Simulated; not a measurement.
Start of a relaxation of Ga(As,Sb) alloy cell Ga8As5Sb3 (zinc blende start), prepared with a machine-learned potential:

```yaml
crystal:
  lattice:
    - [0.00000, 5.92603, 5.92584]
    - [5.92603, 0.00000, 5.92584]
    - [5.92603, 5.92603, 0.00000]
  atoms:
    - { symbol: Ga, position: [0.00867, 0.01067, 0.99033] }
    - { symbol: Ga, position: [0.99424, 0.01311, 0.49632] }
    - { symbol: Ga, position: [0.99033, 0.49033, 0.00867] }
    - { symbol: Ga, position: [0.99033, 0.49033, 0.51067] }
    - { symbol: Ga, position: [0.49632, 0.99632, 0.99424] }
    - { symbol: Ga, position: [0.49632, 0.99632, 0.51311] }
    - { symbol: Ga, position: [0.51067, 0.50867, 0.99033] }
    - { symbol: Ga, position: [0.51311, 0.49424, 0.49632] }
    - { symbol: As, position: [0.12702, 0.12298, 0.12702] }
    - { symbol: As, position: [0.12702, 0.12298, 0.62298] }
    - { symbol: Sb, position: [0.12500, 0.62500, 0.12500] }
    - { symbol: Sb, position: [0.12687, 0.62687, 0.62313] }
    - { symbol: Sb, position: [0.62313, 0.12313, 0.12687] }
    - { symbol: As, position: [0.62500, 0.12500, 0.62500] }
    - { symbol: As, position: [0.62298, 0.62702, 0.12702] }
    - { symbol: As, position: [0.62298, 0.62702, 0.62298] }
```

These are PBE (plane waves to 420 eV, PAW) values and carry that method's errors. Spin–orbit coupling is left out. Its k-point mesh 4×4×4, Fermi–Dirac width 0.01 eV.

Held fixed: nothing of the cell; free forces relaxed under 0.03 eV/Å.

Problem. What does it relax into, and how much energy is released?

Solution. The energy falls by 0.021 eV, and the end has space group I-4m2, which the start had and the run cannot lower.

```yaml
crystal:
  lattice:
    - [0.00000, 5.92490, 5.93260]
    - [5.92490, 0.00000, 5.93260]
    - [5.92490, 5.92490, 0.00000]
  atoms:
    - { symbol: Ga, position: [0.00891, 0.00940, 0.99084] }
    - { symbol: Ga, position: [0.99514, 0.01177, 0.49654] }
    - { symbol: Ga, position: [0.99084, 0.49084, 0.00891] }
    - { symbol: Ga, position: [0.99084, 0.49084, 0.50940] }
    - { symbol: Ga, position: [0.49654, 0.99654, 0.99514] }
    - { symbol: Ga, position: [0.49654, 0.99654, 0.51177] }
    - { symbol: Ga, position: [0.50940, 0.50891, 0.99084] }
    - { symbol: Ga, position: [0.51177, 0.49514, 0.49654] }
    - { symbol: As, position: [0.12524, 0.12476, 0.12524] }
    - { symbol: As, position: [0.12524, 0.12476, 0.62476] }
    - { symbol: Sb, position: [0.12500, 0.62500, 0.12500] }
    - { symbol: Sb, position: [0.12439, 0.62439, 0.62561] }
    - { symbol: Sb, position: [0.62561, 0.12561, 0.12439] }
    - { symbol: As, position: [0.62500, 0.12500, 0.62500] }
    - { symbol: As, position: [0.62476, 0.62524, 0.12524] }
    - { symbol: As, position: [0.62476, 0.62524, 0.62476] }
```
